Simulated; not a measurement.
Effect of two layers a cell, second turned by 180° and shifted by a/√3 the other way, start P6_3/mmc on WS2

Base system: WS₂ in the 2H-MoS2 type structure (space group P6_3/mmc, No. 194; a = 3.154 Å, c = 12.141 Å; layered, stacked along the Cartesian z axis).

Modification: the layers are restacked (two layers a cell, second turned by 180° and shifted by a/√3 the other way, start P6_3/mmc; a/√3 is a third of the long diagonal of a hexagonal layer's cell, and shifts in brackets are in units of the in-plane vectors) and relaxed.

Calculations: PBE-D3(BJ), scalar-relativistic without spin-orbit coupling, earlier PAW set. Γ-centred 12×12×3 mesh, Fermi–Dirac width 0.05 eV.

| quantity | base | changed | shift |
|---|---|---|---|
| lattice parameter a | 5.961 bohr | 5.972 bohr | +0.011 bohr |
| c/a ratio | 3.849 | 3.869 | +0.020 |
| shortest interatomic distance | 4.550 bohr | 4.550 bohr | +0.0009 bohr |
| energy relative to the base (σ→0) | 0 meV/atom | +8 meV/atom | +8 meV/atom |
| band gap | 0.88 eV | 0.96 eV | +0.08 eV |
| gap character (in this cell's own zone, which can be folded) | indirect, Γ → K–Γ (47 % along) | indirect, Γ → K–Γ (47 % along) | – |
| width of the top valence band | 1.88 eV | 1.81 eV | -0.07 eV |

Final structure:

```yaml
crystal:
  lattice:
    - [3.16021, 0.00000, 0.00000]
    - [-1.58011, 2.73682, 0.00000]
    - [0.00000, 0.00000, 12.22815]
  atoms:
    - { symbol: S, position: [0.66667, 0.33333, 0.12149] }
    - { symbol: W, position: [0.00000, 0.00000, 0.25000] }
    - { symbol: S, position: [0.66667, 0.33333, 0.37851] }
    - { symbol: S, position: [0.33333, 0.66667, 0.62149] }
    - { symbol: W, position: [0.00000, 0.00000, 0.75000] }
    - { symbol: S, position: [0.33333, 0.66667, 0.87851] }
```

With W present, leaving out spin-orbit coupling can change the band edges. Whether these cells are dynamically stable was not tested.
